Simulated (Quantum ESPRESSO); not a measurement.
## A self-consistent single point of AlSb (R3m, 2 atoms in the cell) with Quantum ESPRESSO

Computed with PBE, PSlibrary PAW (PBE) pseudopotentials (plane waves; Quantum ESPRESSO 7.5).

This input was run:

```fortran
&CONTROL
    calculation = 'scf',
    prefix = 'AlSb',
    outdir = './out',
    pseudo_dir = './',
    tprnfor = .true.,
    tstress = .true.,
/
&SYSTEM
    ibrav = 5,
    A = 4.3286107296,
    cosAB = 0.500000000000,
    nat = 2,
    ntyp = 2,
    ecutwfc = 35,
    ecutrho = 210,
    occupations = 'smearing',
    smearing = 'fermi-dirac',
    degauss = 0.000734986,
/
&ELECTRONS
    conv_thr = 1e-10,
/
ATOMIC_SPECIES
Al    26.9815  Al.pbe-n-kjpaw_psl.1.0.0.UPF
Sb   121.7600  Sb.pbe-n-kjpaw_psl.1.0.0.UPF
ATOMIC_POSITIONS {crystal}
Al    0.0047160000    0.0047160000    0.0047160000
Sb    0.2500000000    0.2500000000    0.2500000000
K_POINTS {automatic}
7 7 7  0 0 0
```

Output (repeated stretches shortened):

```
     file Al.pbe-n-kjpaw_psl.1.0.0.UPF: wavefunction(s)  3S 3P renormalized
     file Sb.pbe-n-kjpaw_psl.1.0.0.UPF: wavefunction(s)  5S renormalized
     G-vector sticks info
     --------------------
     sticks:   dense  smooth     PW     G-vecs:    dense   smooth      PW
     Sum         955     649    199                19795    10849    1917

     bravais-lattice index     =            5
     lattice parameter (alat)  =       8.1799  a.u.
     unit-cell volume          =     387.0145 (a.u.)^3
     number of atoms/cell      =            2
     number of atomic types    =            2
     number of electrons       =         8.00
     number of Kohn-Sham states=            8
     kinetic-energy cutoff     =      35.0000  Ry
     charge density cutoff     =     210.0000  Ry
     scf convergence threshold =      1.0E-10
     mixing beta               =       0.7000
     number of iterations used =            8  plain     mixing
     Exchange-correlation= SLA  PW   PBX  PBC
                           (   1   4   3   4   0   0   0)

     crystal axes: (cart. coord. in units of alat)
               a(1) = (   0.500000  -0.288675   0.816497 )
               a(2) = (   0.000000   0.577350   0.816497 )
               a(3) = (  -0.500000  -0.288675   0.816497 )

     reciprocal axes: (cart. coord. in units 2 pi/alat)
               b(1) = (  1.000000 -0.577350  0.408248 )
               b(2) = (  0.000000  1.154701  0.408248 )
               b(3) = ( -1.000000 -0.577350  0.408248 )

     ./Al.pbe-n-kjpaw_psl.1.0.0.UPF
     Pseudo is Projector augmented-wave + core cor, Zval =  3.0
     Shape of augmentation charge: PSQ
     Using radial grid of 1135 points,  6 beta functions with:
     Q(r) pseudized with 0 coefficients

     ./Sb.pbe-n-kjpaw_psl.1.0.0.UPF
     Pseudo is Projector augmented-wave + core cor, Zval =  5.0
     Shape of augmentation charge: PSQ
     Using radial grid of 1243 points,  6 beta functions with:
     Q(r) pseudized with 0 coefficients

     atomic species   valence    mass     pseudopotential
     Al                3.00    26.98150     Al( 1.00)
     Sb                5.00   121.76000     Sb( 1.00)

      6 Sym. Ops. (no inversion) found

   Cartesian axes

     site n.     atom                  positions (alat units)
         1        Al     tau(   1) = (   0.0000000  -0.0000000   0.0115518  )
         2        Sb     tau(   2) = (   0.0000000  -0.0000000   0.6123724  )

     number of k points=    44  Fermi-Dirac smearing, width (Ry)=  0.0007
                       cart. coord. in units 2pi/alat
        k(    1) = (   0.0000000   0.0000000   0.0000000), wk =   0.0058309
        k(    2) = (  -0.1428571  -0.0824786   0.0583212), wk =   0.0349854
        k(    3) = (  -0.2857143  -0.1649572   0.1166424), wk =   0.0349854
   [... 41 lines left out ...]

     Dense  grid:    19795 G-vectors     FFT dimensions: (  40,  40,  40)

     Smooth grid:    10849 G-vectors     FFT dimensions: (  32,  32,  32)

     Initial potential from superposition of free atoms

     starting charge       7.9972, renormalised to       8.0000

     Self-consistent Calculation

     iteration #  1     ecut=    35.00 Ry     beta= 0.70
     Davidson diagonalization with overlap
     ethr =  1.00E-02,  avg # of iterations =  4.2

     Threshold (ethr) on eigenvalues was too large:
     Diagonalizing with lowered threshold

     Davidson diagonalization with overlap
     ethr =  4.11E-04,  avg # of iterations =  2.7

     total energy              =    -387.18630880 Ry
     estimated scf accuracy    <       0.03451795 Ry

     iteration #  2     ecut=    35.00 Ry     beta= 0.70
     Davidson diagonalization with overlap
     ethr =  4.31E-04,  avg # of iterations =  1.3

     total energy              =    -387.18844039 Ry
     estimated scf accuracy    <       0.00218361 Ry

     iteration #  3     ecut=    35.00 Ry     beta= 0.70
     Davidson diagonalization with overlap
     ethr =  2.73E-05,  avg # of iterations =  4.1

     total energy              =    -387.18880975 Ry
     estimated scf accuracy    <       0.00018038 Ry

   [... 4 blocks of this kind left out ...]

     iteration #  8     ecut=    35.00 Ry     beta= 0.70
     Davidson diagonalization with overlap
     ethr =  6.56E-12,  avg # of iterations =  4.1

     total energy              =    -387.18885848 Ry
     estimated scf accuracy    <          1.3E-10 Ry

     iteration #  9     ecut=    35.00 Ry     beta= 0.70
     Davidson diagonalization with overlap
     ethr =  1.65E-12,  avg # of iterations =  1.8

     End of self-consistent calculation

          k = 0.0000 0.0000 0.0000 (  1363 PWs)   bands (ev):

    -6.1856   4.4274   4.6644   4.6644   6.2732   7.6548   7.6548   7.7998

          k =-0.1429-0.0825 0.0583 (  1360 PWs)   bands (ev):

    -5.9979   2.9014   4.2289   4.4260   6.6895   7.9922   8.1442   8.6664

   [... 42 blocks of this kind left out ...]

     the Fermi energy is     5.1413 ev

!    total energy              =    -387.18885848 Ry
     estimated scf accuracy    <          1.6E-12 Ry
     smearing contrib. (-TS)   =       0.00000000 Ry
     internal energy E=F+TS    =    -387.18885848 Ry

     The total energy is F=E-TS. E is the sum of the following terms:
     one-electron contribution =       5.04498812 Ry
     hartree contribution      =       1.15553848 Ry
     xc contribution           =     -14.81047231 Ry
     ewald contribution        =     -15.55359092 Ry
     one-center paw contrib.   =    -363.02532185 Ry

     convergence has been achieved in   9 iterations

     Forces acting on atoms (cartesian axes, Ry/au):

     atom    1 type  1   force =     0.00000000   -0.00000000   -0.01795326
     atom    2 type  2   force =    -0.00000000    0.00000000    0.01795326

     Total force =     0.025390     Total SCF correction =     0.000000

          total   stress  (Ry/bohr**3)                   (kbar)     P=       29.71
   0.00015160   0.00000000  -0.00000000           22.30        0.00       -0.00
  -0.00000000   0.00015160   0.00000000           -0.00       22.30        0.00
  -0.00000000   0.00000000   0.00030266           -0.00        0.00       44.52

   JOB DONE.
```

The run converged in 9 iterations.

The starting cell has typed, rounded lattice constants, without a prior relaxation at this level. Its lattice was rescaled by up to half a per cent. One atom was moved a little off its site on purpose.
